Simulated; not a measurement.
Computed paths: interstitial Li in LaNbO4 (C2/c), charge state +1

Consider interstitial Li in LaNbO4 (C2/c), charge state +1. Level of theory: PBE, PAW (plane waves to 420 eV).

The host cell is nearly tetragonal, close to the high-temperature scheelite form and not the clearly monoclinic fergusonite form of room temperature. Cell of 96 host sites held at the relaxed PBE lattice; the Γ point alone; Fermi-Dirac width 0.01 eV, spin-restricted; finite-size errors left in. Static, classical nuclei. Spin-orbit coupling is left out. The charge state is imposed; whether it is stable for some Fermi level was not computed. Sites that were not tried may lie lower.

Barriers: single points on a 2×2×2 k-point mesh shifted by half a step at the bands' geometries.

```tsv
Route	Start site over the lowest site run (eV)	Hop (Å)	Forward barrier (eV)	Backward barrier (eV)	Neighbours at the start	Neighbours at the saddle	Saddle order	Forward, on the band's own sampling (eV)
a direct jump of one Li atom	0.00	3.23	1.32	1.32	2 O at 2.04, O at 2.05, O at 2.06, O at 2.29, O at 2.32 Å	2 O at 1.77 Å	not checked, on a symmetry element	1.33
a direct jump of one Li atom	0.01	3.25	1.37	1.37	2 O at 2.04, 2 O at 2.05, O at 2.29, O at 2.30 Å	O at 1.76, O at 1.77 Å	not checked	1.38
```

Paths come from CI-NEB runs. Of the routes that converged and passed our checks, the lowest saddle point lies 1.32 eV above the lowest of the sites run (a direct jump of one Li atom); other sites, such as split forms, and other routes may lie lower. A band can be held on a symmetry element, so unchecked saddle points there may be too high.

The whole set of runs took about 2.8 core-hours (a rough figure).
